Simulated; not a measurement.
Here is the system:

End structure of Cl on the (100) surface of germanium (p(2x2) alternately buckled dimers; a constructed slab, bottom: dihydride, held), one in a cell of 66 Å², started at the site 'top Ge':

```yaml
crystal:
  lattice:
    - [8.14587, 0.00000, 0.00000]
    - [0.00000, 8.14587, 0.00000]
    - [0.00000, 0.00000, 30.50000]
  atoms:
    - { symbol: Ge, position: [0.25000, 0.00000, 0.34812] }
    - { symbol: Ge, position: [0.75000, 0.00000, 0.34812] }
    - { symbol: Ge, position: [0.25000, 0.50000, 0.34812] }
    - { symbol: Ge, position: [0.75000, 0.50000, 0.34812] }
    - { symbol: Ge, position: [0.25000, 0.25000, 0.39534] }
    - { symbol: Ge, position: [0.75000, 0.25000, 0.39534] }
    - { symbol: Ge, position: [0.25000, 0.75000, 0.39534] }
    - { symbol: Ge, position: [0.75000, 0.75000, 0.39534] }
    - { symbol: Ge, position: [0.99798, 0.25025, 0.44210] }
    - { symbol: Ge, position: [0.50202, 0.24975, 0.44210] }
    - { symbol: Ge, position: [0.99798, 0.74975, 0.44210] }
    - { symbol: Ge, position: [0.50202, 0.75025, 0.44210] }
    - { symbol: Ge, position: [0.99146, 0.00000, 0.48903] }
    - { symbol: Ge, position: [0.50156, 0.00000, 0.48925] }
    - { symbol: Ge, position: [0.99844, 0.50000, 0.48925] }
    - { symbol: Ge, position: [0.50854, 0.50000, 0.48903] }
    - { symbol: Ge, position: [0.24607, 0.00000, 0.53336] }
    - { symbol: Ge, position: [0.74708, 0.00000, 0.53918] }
    - { symbol: Ge, position: [0.25441, 0.50000, 0.53378] }
    - { symbol: Ge, position: [0.75336, 0.50000, 0.53879] }
    - { symbol: Ge, position: [0.25282, 0.24882, 0.57965] }
    - { symbol: Ge, position: [0.74594, 0.25112, 0.58714] }
    - { symbol: Ge, position: [0.25282, 0.75118, 0.57965] }
    - { symbol: Ge, position: [0.74594, 0.74888, 0.58714] }
    - { symbol: Ge, position: [0.00740, 0.24804, 0.63087] }
    - { symbol: Ge, position: [0.48886, 0.25986, 0.63248] }
    - { symbol: Ge, position: [0.00740, 0.75196, 0.63087] }
    - { symbol: Ge, position: [0.48886, 0.74014, 0.63248] }
    - { symbol: Ge, position: [0.11189, 0.00000, 0.67010] }
    - { symbol: Ge, position: [0.42554, 0.00000, 0.67236] }
    - { symbol: Ge, position: [0.13867, 0.50000, 0.65768] }
    - { symbol: Ge, position: [0.43482, 0.50000, 0.68419] }
    - { symbol: H, position: [0.39806, 0.00000, 0.31517] }
    - { symbol: H, position: [0.10194, 0.00000, 0.31517] }
    - { symbol: H, position: [0.89806, 0.00000, 0.31517] }
    - { symbol: H, position: [0.60194, 0.00000, 0.31517] }
    - { symbol: H, position: [0.39806, 0.50000, 0.31517] }
    - { symbol: H, position: [0.10194, 0.50000, 0.31517] }
    - { symbol: H, position: [0.89806, 0.50000, 0.31517] }
    - { symbol: H, position: [0.60194, 0.50000, 0.31517] }
    - { symbol: Cl, position: [0.00830, 0.00000, 0.73747] }
```

Model: 41-atom slab, 11.3 Å thick at the start with caps and adatoms under the adsorbate (thin: gaps and levels are the slab's own), 3x3x1 mesh, Fermi-Dirac 0.01 eV, dipole correction, 24 atoms held, the rest relaxed; symmetry of the start imposed; spin-polarised, no spin-orbit, no U, no dispersion correction. The slab shows no gap over 0.04 eV on its mesh. The starting moment vanished. At the end it is bonded to Ge. In PBE this state lies 0.09 eV over the lowest of the starts that converged ('top Ge #2').

A negative adsorption energy means that the adsorbate is more stable on the surface than in its reference.

Problem. Give the work function of the top face at the level the program with PBE.

Solution. 5.10 eV

Problem. What adsorption energy against ½ Cl2(g) does PBE give?

Solution. -1.70 eV

Problem. Estimate the change of the work function that PBE returns for this input.

Solution. 0.57 eV

Problem. What change of the step from the bottom to the top vacuum level, against the clean slab does PBE give?

Solution. 0.66 eV
